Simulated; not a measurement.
A self-consistent single point of VCu₃S₄ (P-43m, 8 atoms in the cell) with the unnamed code.

Level of theory: PBEsol+U, PAW files made with PBE (plane waves; the unnamed code).

```
VCu3S4
1.0
    5.36988     0.00000     0.00000
    0.00000     5.36988     0.00000
    0.00000     0.00000     5.36988
V Cu S
1 3 4
Direct
  0.00000   0.00000   0.00000
  0.00000   0.50000   0.00000
  0.50000   0.00000   0.00000
  0.00000   0.00000   0.50000
  0.76292   0.23708   0.76292
  0.23708   0.23708   0.23708
  0.23708   0.76292   0.76292
  0.76292   0.76292   0.23708
```

Reference input (self-consistent single point, DFT, PBEsol, plane waves, PAW files made with PBE): kpoints.mp_grid.grid = 5 5 5; hamiltonian.xc = pbesol; hamiltonian.pseudopotentials = {kind: paw} (the program's default PAW files); scf.occupations.method = fermi_dirac; scf.occupations.width = 0.0037 Ry. This run's input differs from it in these lines:

Unnamed-code input:
```diff
@@ -19,2 +19,6 @@
   pseudopotentials: { paw: { folder: ./paw }, kind: paw }
+  hubbard:
+    sites:
+      - { species: Cu, l: d, u_eff: 1.0 }
+    projectors: ortho-atomic
 scf:
```

The program printed (abridged):

```
SCF iter   1: F=—  HF=-26203.494856 eV  |F-HF|=—  |Δ(HF+E_count)|=         —  Δρ=2.54e-1  dr2=1.41e2  ethr=3.10e-3  ⟨swp⟩=7.8  Hψ=2439  notcnv=0  defer=1
all-band conjugate gradients solve this SCF's bands
preconditioner: auto → LDOS
SCF iter   2: F=—  HF=-26226.714622 eV  |F-HF|=—  |Δ(HF+E_count)|=    2.32e1  Δρ=3.44e-1  dr2=1.05e2  ethr=3.10e-3  ⟨swp⟩=5.7  Hψ=2175  notcnv=0  defer=19
   [... lines left out ...]
SCF iter  10: F=—  HF=-26195.787089 eV  |F-HF|=—  |Δ(HF+E_count)|=   2.94e-4  Δρ=4.41e-4  dr2=3.18e-4  ethr=6.86e-6  ⟨swp⟩=1.1  Hψ=552  notcnv=0  defer=19
SCF iter  11: F=—  HF=-26195.787086 eV  |F-HF|=—  |Δ(HF+E_count)|=   2.42e-6  Δρ=2.60e-5  dr2=1.24e-6  ethr=3.38e-7  ⟨swp⟩=2.1  Hψ=744  notcnv=0  defer=19
SCF iter  12: F=—  HF=-26195.787090 eV  |F-HF|=—  |Δ(HF+E_count)|=   3.91e-6  Δρ=2.37e-5  dr2=6.57e-7  ethr=1.31e-9  ⟨swp⟩=3.0  Hψ=1107  notcnv=0  defer=19
SCF iter  13: F=-26195.787090 eV  HF=-26195.787090 eV  |F-HF|=1.43e-9  |Δ(HF+E_count)|=   4.39e-8  Δρ=3.26e-6  dr2=2.18e-8  ethr=1.06e-10  ⟨swp⟩=13.9  Hψ=3009  notcnv=0
SCF 1 converged in 13 iterations: F = -26195.787090 eV  dr2 = 2.18e-8
Free energy (F): -26195.787090 eV
Internal energy: -26195.787089 eV  (E = F + TS)
E sigma→0 (E₀):  -26195.787090 eV
Entropy (-TS):   -0.000001 eV (-0.000 meV/atom)
Fermi energy:    7.582763 eV
--- Forces (eV/Å), atoms counted from 1 ---
  atom   1  V     -0.00000000     0.00000000     0.00000000
  atom   2  Cu     0.00000000    -0.00000000     0.00000000
  atom   3  Cu     0.00000000     0.00000000    -0.00000000
  atom   4  Cu     0.00000000    -0.00000000     0.00000000
  atom   5  S      0.06903335    -0.06903335     0.06903335
  atom   6  S     -0.06903335    -0.06903335    -0.06903335
  atom   7  S     -0.06903335     0.06903335     0.06903335
  atom   8  S      0.06903335     0.06903335    -0.06903335
--- Stress (GPa, compression-positive) ---
       -1.479033       0.000000       0.000000
        0.000000      -1.479033      -0.000000
       -0.000000      -0.000000      -1.479033
  P = ⅓ Tr σ = -1.4790 GPa (-14.790 kbar)
  The stress holds the Pulay correction. Without it, at fixed plane waves, as pw.x and ABINIT print it: P = -1.5478 GPa
Occupation matrices written to occupation_matrices
```

The run converged in 13 iterations. Against the reference run the pressure goes from -1.64 to -1.48 GPa, the largest force goes from 0.085 to 0.120 eV/Å and the gap on the mesh goes from 1.209 to 1.257 eV.

The starting cell comes from a database of computed structures (which also holds hypothetical and non-ambient phases and stackings), without a prior relaxation at this level. Spin polarisation is off. The U value is a test value, and it acts on the Cu d shell, which is nominally full here (Cu⁺). The unnamed code's pressure includes its estimate of the finite-basis (Pulay) stress.
